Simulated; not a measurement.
Consider Pd in the fcc (Cu type) structure (space group Fm-3m, No. 225).

```
CELL_PARAMETERS angstrom
      0.00000     1.97138     1.97138
      1.97138     0.00000     1.97138
      1.97138     1.97138     0.00000
ATOMIC_POSITIONS crystal
  Pd 0.00000 0.00000 0.00000
```

Cartesian axes are those of the cell as printed.

Level of theory: DFT with PBE, PAW potentials and a 420 eV plane-wave cutoff, no spin-orbit coupling.

Before the change:

| Quantity | Value |
|---|---|
| Pressure | 0.0 GPa |
| Band gap | zero |
| Shortest interatomic distance | 2.788 Å |

One thing is altered: uniaxial strain ε_xx = −2.45 %, all other strain components held at zero, atoms relaxed at fixed cell.

**Question.** What happens to the pressure, energy relative to the base, band gap and shortest interatomic distance?

**Answer.** The pressure (mean of the normal stresses, compression positive) goes from zero to 4.5 GPa; the energy goes up by 6.0 meV/atom; the band gap stays zero; the shortest interatomic distance falls by 0.034 Å (2.788 Å → 2.754 Å).

Without a gap, meshes like the base's 20×20×20 leave anisotropic stresses uncertain by several tenths of a GPa, and small strain energies with them. Stability against distortions was not tested. The final runs are not spin-polarised.
